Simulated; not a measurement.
Band structure of Na (P6_3/mmc, 4 atoms in the cell).

```
Na
1.0
    4.61321     0.00000     0.00000
   -2.30660     3.99516     0.00000
    0.00000     0.00000     8.66013
Na
4
Direct
  0.66667   0.33333   0.75000
  0.33333   0.66667   0.25000
  0.00000   0.00000   0.00000
  0.00000   0.00000   0.50000
```

Level of theory: PBE, PAW files (plane waves).

Settings: kpoints.mp_grid.grid = 6 6 3; hamiltonian.xc = pbe; hamiltonian.pseudopotentials = {kind: paw} (the program's default PAW files); scf.occupations.method = fermi_dirac; scf.occupations.width = 0.1 eV; kpoints.band_path.npoints = 8.

The starting cell comes from a database of computed structures (which also holds hypothetical and non-ambient phases and stackings), without a prior relaxation at this level.

Levels in eV from the Fermi level, bands 15 to 21:
```tsv
point	15	16	17	18	19	20	21
Γ	-25.09	-25.09	-3.15	-1.13	-1.12	4.47	4.50
M	-25.09	-25.09	-0.84	-0.70	0.93	1.06	1.34
K	-25.09	-25.09	-0.12	0.06	0.06	1.45	1.78
A	-25.09	-25.09	-2.64	-2.64	1.32	1.32	6.00
L	-25.09	-25.09	-0.35	-0.35	-0.21	-0.21	3.34
H	-25.09	-25.09	0.36	0.36	0.54	0.54	0.55
```

Bands cross the Fermi level along this path, so the cell is metallic at this level.

Keys are those of the program.
